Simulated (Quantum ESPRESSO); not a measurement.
```xyz
5
Lattice="4.5105 0.0000 0.0000 0.0000 4.5105 0.0000 0.0000 0.0000 4.5105" Properties=species:S:1:pos:R:3 pbc="T T T"
Na     0.1500     2.2552     2.2552
Na     2.2552     0.0000     2.2552
Na     2.2552     2.2552     0.0000
Br     0.0000     0.0000     0.0000
O      2.2552     2.2552     2.2552
```

Computed with LDA (PZ), GBRV 1.5 ultrasoft (LDA) pseudopotentials (plane waves; Quantum ESPRESSO 7.5).

The set-up and first iterations of a Quantum ESPRESSO log for Na3BrO (P4mm, 5 atoms in the cell):

```
     Message from routine setup:
     using ibrav=0 with symmetry is DISCOURAGED, use correct ibrav instead
     G-vector sticks info
     --------------------
     sticks:   dense  smooth     PW     G-vecs:    dense   smooth      PW
     Sum        1153     933    261                29423    21247    3191

     bravais-lattice index     =            0
     lattice parameter (alat)  =       8.5235  a.u.
     unit-cell volume          =     619.2418 (a.u.)^3
     number of atoms/cell      =            5
     number of atomic types    =            3
     number of electrons       =        40.00
     number of Kohn-Sham states=           24
     kinetic-energy cutoff     =      40.0000  Ry
     charge density cutoff     =     200.0000  Ry
     scf convergence threshold =      1.0E-11
     mixing beta               =       0.3000
     number of iterations used =            8  plain     mixing
     energy convergence thresh.=      1.0E-04
   [... lines left out ...]
     O                 6.00    15.99900     O ( 1.00)

      8 Sym. Ops. (no inversion) found

   Cartesian axes

     site n.     atom                  positions (alat units)
         1        Na     tau(   1) = (   0.0332560   0.5000000   0.5000000  )
         2        Na     tau(   2) = (   0.5000000   0.0000000   0.5000000  )
         3        Na     tau(   3) = (   0.5000000   0.5000000   0.0000000  )
         4        Br     tau(   4) = (   0.0000000   0.0000000   0.0000000  )
         5        O      tau(   5) = (   0.5000000   0.5000000   0.5000000  )

     number of k points=     6  Fermi-Dirac smearing, width (Ry)=  0.0015
                       cart. coord. in units 2pi/alat
        k(    1) = (   0.0000000   0.0000000   0.0000000), wk =   0.0740741
        k(    2) = (   0.0000000   0.0000000   0.3333333), wk =   0.2962963
        k(    3) = (   0.0000000   0.3333333   0.3333333), wk =   0.2962963
        k(    4) = (   0.3333333   0.3333333   0.3333333), wk =   0.5925926
        k(    5) = (   0.3333333   0.0000000   0.0000000), wk =   0.1481481
        k(    6) = (   0.3333333  -0.3333333   0.0000000), wk =   0.5925926

     Dense  grid:    29423 G-vectors     FFT dimensions: (  40,  40,  40)

     Smooth grid:    21247 G-vectors     FFT dimensions: (  36,  36,  36)

     Initial potential from superposition of free atoms

     starting charge      39.9834, renormalised to      40.0000
     Self-consistent Calculation

     iteration #  1     ecut=    40.00 Ry     beta= 0.30

     total energy              =    -364.43299093 Ry
     estimated scf accuracy    <       1.12706453 Ry

     iteration #  2     ecut=    40.00 Ry     beta= 0.30

     total energy              =    -364.61411907 Ry
     estimated scf accuracy    <       0.05855357 Ry

     iteration #  3     ecut=    40.00 Ry     beta= 0.30

     total energy              =    -364.60298995 Ry
     estimated scf accuracy    <       0.02554496 Ry
```

### Question
How does the run end?

### Answer
The relaxation ended unconverged. It gives no final result for the task that was set. Warnings to mind: WARNING: bfgs curvature condition failed, Theta= 0.939. The log goes on:

```
   [... 9 blocks of this kind left out ...]

     iteration # 13     ecut=    40.00 Ry     beta= 0.30

     total energy              =    -364.60571033 Ry
     estimated scf accuracy    <          5.6E-10 Ry

     iteration # 14     ecut=    40.00 Ry     beta= 0.30
     End of self-consistent calculation

     the Fermi energy is     4.2101 ev

!    total energy              =    -364.60571033 Ry
     estimated scf accuracy    <          2.8E-12 Ry
     smearing contrib. (-TS)   =       0.00000000 Ry
     internal energy E=F+TS    =    -364.60571033 Ry

     convergence has been achieved in  14 iterations

     Forces acting on atoms (cartesian axes, Ry/au):

     atom    1 type  1   force =    -0.03904477    0.00000000    0.00000000
     atom    2 type  1   force =     0.00565073    0.00000000    0.00000000
     atom    3 type  1   force =     0.00565073    0.00000000    0.00000000
     atom    4 type  2   force =     0.00156340    0.00000000    0.00000000
     atom    5 type  3   force =     0.02617992    0.00000000    0.00000000

     Total force =     0.047709     Total SCF correction =     0.000007

     BFGS Geometry Optimization
     Energy error            =      2.3E-03 Ry
   [... lines left out ...]
     the Fermi energy is     4.2041 ev
!    total energy              =    -364.61101585 Ry
     Total force =     0.000346     Total SCF correction =     0.000001
     Final energy             =    -364.6110158463 Ry
   [... lines left out ...]

     File ./tmp/pwscf.bfgs deleted, as requested
Begin final coordinates

ATOMIC_POSITIONS (angstrom)
Na               0.0311801041        2.2552320000        2.2552320000
Na               2.2868176859        0.0000000000        2.2552320000
Na               2.2868176859        2.2552320000        0.0000000000
Br               0.0257228817        0.0000000000        0.0000000000
O                2.2851576334        2.2552320000        2.2552320000
End final coordinates

   JOB DONE.
```

The starting cell comes from a database of computed structures (which also holds hypothetical and non-ambient phases and stackings), without a prior relaxation at this level. Its lattice was rescaled by up to half a per cent. For this run, on top of that: one atom moved by 0.15 angstrom.

The run was DFT, LDA (PZ), plane waves, GBRV 1.5 ultrasoft (LDA) pseudopotentials. Main settings of its input:

ecutwfc: 40 Ry
ecutrho: 200 Ry
occupations: smearing
smearing: fermi-dirac
degauss: 0.00147 Ry
potentials: {Na: na_lda_v1.5.uspp.F.UPF, Br: br_lda_v1.4.uspp.F.UPF, O: o_lda_v1.2.uspp.F.UPF}
K_POINTS: automatic 3 3 3 0 0 0
forc_conv_thr: 3.9e-05 Ry/bohr
conv_thr: 1e-11 Ry
mixing_beta: 0.3
